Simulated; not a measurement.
**Au on the 1x1 (100) surface of monoclinic ZrO2 (cut with top plane 2 O), one in a 1x1 cell, started at the site 'bridge O-O (span 5.2 Å)'**

Host crystal: monoclinic ZrO2, with a band gap (PBE, scalar-relativistic without spin-orbit coupling).

Calculation: PBE (plane waves to 420 eV, PAW).

Slab: 25 atoms, 9.4 Å thick at the start under the adsorbate (thin: gaps and levels are the slab's own); k 4x4x1, smearing 0.01 eV, dipole-corrected; 12 atoms held, the rest relaxed; no symmetry held; spin-polarised, ending with about 1.0 μB a cell; orders that need a larger cell were not tried, no spin-orbit, no U, no dispersion correction. At the end it is bonded to O + 2 Zr. In PBE it is, or lies within 0.03 eV of, the lowest of the starts that converged.

```
Item                                                                                                                                                               Value
--------------------------------------------------------------------------------------  --------------------------------------------------------------------------------
adsorption energy against an atom of fcc Au                                                                                                                      1.96 eV
gap of the slab on its k-mesh                                                                                                                                    0.59 eV
highest filled level below the top vacuum level                                                                                                                  5.58 eV
change of the step from the bottom to the top vacuum level, against the clean slab                                                                              -0.34 eV
energy released by relaxation                                                                                                                                    0.54 eV
height of the binding atom over the mean of the host atoms within 0.3 Å of the top one                                                                           1.013 Å
magnetic moment of the cell                                                                                                                                      1.00 μB
nearest host atoms of the binding atom                                                                                            O at 2.19 Å, Zr at 2.88 Å, O at 3.14 Å
largest move of a host atom                                                                                                                                       0.18 Å
caution                                                                                 the clean host was not checked against rearrangement in a larger or rattled cell
note                                                                                                     in the relaxation the adsorbate left its starting site by 1.0 Å
cost                                                                                                                              about 40 core-minutes (a rough figure)
```

A negative adsorption energy means that the adsorbate is more stable on the surface than in its reference.
